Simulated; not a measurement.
Take CdS in the wurtzite structure (space group P6_3mc, No. 186; a = 4.1966 Å, c = 6.8290 Å) as the base. Axes: x lies along a and z along c of the hexagonal cell.

Structures relaxed with PBE, no SOC.

Base:

Simulated powder pattern, Mo Kα, λ = 0.71073 Å (kinematic, ideal powder, no thermal factors, no anomalous dispersion; the 8 strongest lines at most, above 2 %, up to 2θ = 40°):

```tsv
2θ (°)	I/Imax (%)	hkl
11.22	58	(100)
11.95	43	(002)
12.72	100	(101)
16.42	29	(102)
19.50	53	(110)
21.23	56	(103)
22.93	44	(112)
35.17	23	(213)
```

After one change:

Simulated powder pattern, Mo Kα, λ = 0.71073 Å (kinematic, ideal powder, no thermal factors, no anomalous dispersion; the 8 strongest lines at most, above 2 %, up to 2θ = 40°):

```tsv
2θ (°)	I/Imax (%)
11.75	58
12.51	43
13.31	100
17.19	28
20.42	52
22.23	54
24.02	43
36.87	22
```

Task: Which of these changes matches the shifts?
A. strain tensor (xx, yy, zz, yz, xz, xy) = (−0.37, −1.97, −0.45, −1.13, −0.26, −0.95) %
B. isotropic strain −4.45 %
C. isotropic strain +1.41 %
D. isotropic strain +5.22 %

Result: B, isotropic strain −4.45 %. Its volume per atom is 22.71 Å³ against 26.04 Å³, and its space group is P6_3mc (No. 186).

Whether these cells are dynamically stable was not tested.
